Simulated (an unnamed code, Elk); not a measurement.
An unnamed-code input for a self-consistent single point of YBRh3 (Pm-3m, 5 atoms in the cell) (DFT, PBEsol, plane waves, PAW files made with PBE):

Unnamed-code input:
```yaml
crystal:
  lattice:
    - [4.178820, 0.000000, 0.000000]
    - [0.000000, 4.178820, 0.000000]
    - [0.000000, 0.000000, 4.178820]
  atoms:
    - { symbol: Y, position_ang: [0.000000, 0.000000, 0.000000] }
    - { symbol: B, position_ang: [2.089410, 2.089410, 2.089410] }
    - { symbol: Rh, position_ang: [0.000000, 2.089410, 2.089410] }
    - { symbol: Rh, position_ang: [2.089410, 0.000000, 2.089410] }
    - { symbol: Rh, position_ang: [2.089410, 2.089410, 0.000000] }
kpoints:
  mp_grid: { grid: [7, 7, 7] }
hamiltonian:
  xc: pbesol
  pseudopotentials: { paw: { folder: ./paw }, kind: paw }
scf:
  occupations: { method: gaussian, width: 0.136 eV }
output:
  forces: true
  eigenvalues: true
  stress: true
```

### Question
Write the same calculation as an input for Elk.

### Answer
This is the input that was run; spellings and numerical settings could be chosen otherwise. It covers the self-consistent ground state only and doesn't request the forces and stress that the unnamed-code input asks for.

```
tasks
  0

xctype
  22

rgkmax
  7.5

gmaxvr
  14.0

nxlo
  2

lorbcnd
  .true.

rmtscf
  0.84

lmaxi
  2

stype
  0

swidth
  0.00499791

maxscl
  100

scale
  1.889726125

avec
    4.1788200000    0.0000000000    0.0000000000
    0.0000000000    4.1788200000    0.0000000000
    0.0000000000    0.0000000000    4.1788200000

atoms
  3
  'Y.in'
  1
  0.0000000000  0.0000000000  0.0000000000    0.0 0.0 0.0
  'B.in'
  1
  0.5000000000  0.5000000000  0.5000000000    0.0 0.0 0.0
  'Rh.in'
  3
  0.0000000000  0.5000000000  0.5000000000    0.0 0.0 0.0
  0.5000000000  0.0000000000  0.5000000000    0.0 0.0 0.0
  0.5000000000  0.5000000000  0.0000000000    0.0 0.0 0.0

ngridk
  7 7 7
```

Basis, cutoffs, solver keys and any potentials are the target program's own. This input uses DFT, PBEsol, all-electron FP-LAPW, Elk's shipped species files, APW+lo basis with extra local orbitals.

The starting cell comes from a database of computed structures (which also holds hypothetical and non-ambient phases and stackings), without a prior relaxation at this level.
